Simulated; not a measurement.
The parent structure is CuI in the wurtzite structure (space group P6_3mc, No. 186).

```xyz
4
Lattice="4.1870 0.0000 0.0000 -2.0935 3.6260 0.0000 0.0000 0.0000 6.8978" Properties=species:S:1:pos:R:3 pbc="T T T"
Cu     2.0935     1.2087     6.0268
Cu     0.0000     2.4174     2.5779
I      2.0935     1.2087     3.4577
I      0.0000     2.4174     0.0088
```

Calculations: PBEsol (plane waves to 420 eV, PAW, spin-orbit coupling left out).

One change was made to it. Results:

The electron mass changes from 0.13 mₑ along c, 0.15 mₑ across (at Γ) to 0.13 mₑ along c, 0.16 mₑ across (at Γ); the valence-band top at Γ (three highest levels, from the VBM) changes from 0.00, 0.00, -0.09 eV to 0.00, 0.00, -0.11 eV; the gap character remains direct at Γ; the width of the top valence band rises by 0.19 eV, from 1.46 eV to 1.65 eV.

Question: Which of these changes matches the shifts?
A) pressure 3 GPa
B) pressure 1.5 GPa
C) pressure 10 GPa
D) pressure 0.3 GPa

Answer: A, pressure 3 GPa. For comparison, the electron mass in the other runs: pressure 10 GPa gives 0.13 mₑ along c, 0.17 mₑ across (at Γ); pressure 0.3 GPa gives 0.13 mₑ along c, 0.15 mₑ across (at Γ); pressure 1.5 GPa gives 0.13 mₑ along c, 0.15 mₑ across (at Γ).

Spin-orbit coupling, missing from the scalar runs, can matter with I. Load acts through the strain it causes; cell and atoms are relaxed under it. Masses are band curvatures over ±0.01 Å⁻¹ around the edge. No phonon test of stability was made. Tetrahedral semiconductors of this kind turn to denser phases somewhere between about 1 and 50 GPa; those were not computed, so compressed cells here can lie past the real transition. All final runs are without spin polarisation. This is not the structure that CuI has at room temperature and ambient pressure.

The program is an electronic-structure code.
